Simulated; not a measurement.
Li on the 1x1 (100) surface of rock-salt TiC (cut with top plane C + Ti), one in a 1x1 cell, energies for each (9.4 Å²). Energies are against an atom of bcc Li, without zero-point or thermal terms; each row is named by its start.

Host crystal: rock-salt TiC, a metal or without a clear band gap (PBE).

All values below come from PBE (plane waves to 420 eV, PAW).

Set-up: 9 atoms, 6.6 Å thick at the start under the adsorbate (thin: gaps and levels are the slab's own); mesh 10x10x1; 0.1 eV smearing; dipole correction on; 4 atoms held, the rest relaxed; each run with such symmetry as its start has; no spin, no spin-orbit, no U, no dispersion correction.

A negative adsorption energy means that the adsorbate is more stable on the surface than in its reference. Starts that drift may end in the same place. Heights count from the host atoms within 0.3 Å of the top one.

```tsv
starting site	E_ads (eV)	height (Å)	nearest host atom (Å)	bonded to	Δ work function (eV)	lateral drift (Å)
top C	-0.28	2.14	C 2.07	C + 4 Ti	-0.62	0.0
top Ti	0.43	2.99	Ti 3.07	Ti	-0.62	0.0
hollow C-C-Ti-Ti	-0.03	2.05	C 2.46	2 C + 2 Ti	-0.90	0.0
bridge C-Ti (span 2.2 Å)	-0.28	2.14	C 2.07	C + 4 Ti	-0.62	1.1
```
